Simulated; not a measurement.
Here is the system:

Host crystal: monolayer 1H WS2, with a band gap (PBE, scalar-relativistic without spin-orbit coupling).

End structure of O on monolayer 1H WS2, one in a 3x3 cell, started at the site 'bridge S-S (span 3.2 Å)':

```yaml
crystal:
  lattice:
    - [9.56220, 0.00000, 0.00000]
    - [-4.78110, 8.28111, 0.00000]
    - [0.00000, 0.00000, 22.50000]
  atoms:
    - { symbol: W, position: [0.10435, 0.21547, 0.49987] }
    - { symbol: W, position: [0.10434, 0.55555, 0.49988] }
    - { symbol: W, position: [0.10775, 0.88720, 0.50029] }
    - { symbol: W, position: [0.43972, 0.22018, 0.50038] }
    - { symbol: W, position: [0.44444, 0.55556, 0.50000] }
    - { symbol: W, position: [0.43973, 0.88622, 0.50038] }
    - { symbol: W, position: [0.77369, 0.22019, 0.50036] }
    - { symbol: W, position: [0.77270, 0.55216, 0.50031] }
    - { symbol: W, position: [0.77270, 0.88721, 0.50031] }
    - { symbol: S, position: [0.21772, 0.10872, 0.57040] }
    - { symbol: S, position: [0.21756, 0.44210, 0.56591] }
    - { symbol: S, position: [0.21773, 0.77567, 0.57040] }
    - { symbol: S, position: [0.55107, 0.10887, 0.57010] }
    - { symbol: S, position: [0.55122, 0.44211, 0.57045] }
    - { symbol: S, position: [0.55122, 0.77578, 0.57045] }
    - { symbol: S, position: [0.88425, 0.10877, 0.57039] }
    - { symbol: S, position: [0.88424, 0.44215, 0.57039] }
    - { symbol: S, position: [0.88440, 0.77553, 0.56998] }
    - { symbol: S, position: [0.21865, 0.10803, 0.43004] }
    - { symbol: S, position: [0.21783, 0.44225, 0.43169] }
    - { symbol: S, position: [0.21865, 0.77728, 0.43004] }
    - { symbol: S, position: [0.55102, 0.10885, 0.43075] }
    - { symbol: S, position: [0.55184, 0.44133, 0.43009] }
    - { symbol: S, position: [0.55184, 0.77718, 0.43010] }
    - { symbol: S, position: [0.88262, 0.10800, 0.43004] }
    - { symbol: S, position: [0.88262, 0.44129, 0.43004] }
    - { symbol: S, position: [0.88435, 0.77551, 0.43075] }
    - { symbol: O, position: [0.21716, 0.44186, 0.63207] }
```

Set-up: 28 atoms; mesh 2x2x1; 0.01 eV smearing; dipole correction on; 1 atoms held, the rest relaxed; no symmetry held; spin-polarised, no spin-orbit, no U, no dispersion correction. The starting moment vanished. At the end it is bonded to S. In PBE it is, or lies within 0.03 eV of, the lowest of the starts that converged.

A negative adsorption energy means that the adsorbate is more stable on the surface than in its reference.

Question: Predict the change of the step from the bottom to the top vacuum level, against the clean slab from the program with PBE.

Answer: 0.54 eV

Question: Predict the adsorption energy against ½ O2(g) from PBE.

Answer: -0.33 eV
